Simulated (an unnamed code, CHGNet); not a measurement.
**WTe₂ (P6₃/mmc, No. 194, 6 atoms in the cell; start mp-1019322; a measured phase of this formula has another space group): properties by level of theory**

```json
[
 {"level (code)": "CHGNet 0.3.0", "lattice parameter a (Å)": "3.570", "lattice parameter c (Å)": "14.863"},
 {"level (code)": "LDA (unnamed code)", "lattice parameter a (Å)": "3.476", "lattice parameter c (Å)": "?"},
 {"level (code)": "PBE (unnamed code)", "lattice parameter a (Å)": "?", "lattice parameter c (Å)": "?"},
 {"level (code)": "PBEsol (unnamed code)", "lattice parameter a (Å)": "?", "lattice parameter c (Å)": "14.062"},
 {"level (code)": "PBE-D3(BJ) (unnamed code)", "lattice parameter a (Å)": "?", "lattice parameter c (Å)": "13.736"}
]
```

Question: Complete the blanks.

Answer: 
- LDA (unnamed code), lattice parameter c (Å): 13.826
- PBE (unnamed code), lattice parameter a (Å): 3.560
- PBE (unnamed code), lattice parameter c (Å): 15.398
- PBEsol (unnamed code), lattice parameter a (Å): 3.497
- PBE-D3(BJ) (unnamed code), lattice parameter a (Å): 3.500

Caveats: a distance lies near a switch of the dispersion term, which can move the cell (PBE-D3(BJ)); the relaxation could not lower the start's symmetry, so the cell can be a saddle point above a distorted one (CHGNet 0.3.0, PBE, PBE-D3(BJ)). The unnamed code's density-functional and Hartree–Fock values are scalar-relativistic unless marked +SOC, with PAW data made under PBE.

Computed values are for the static lattice.

A start named mp-… is a Materials Project structure, which need not be a measured phase.
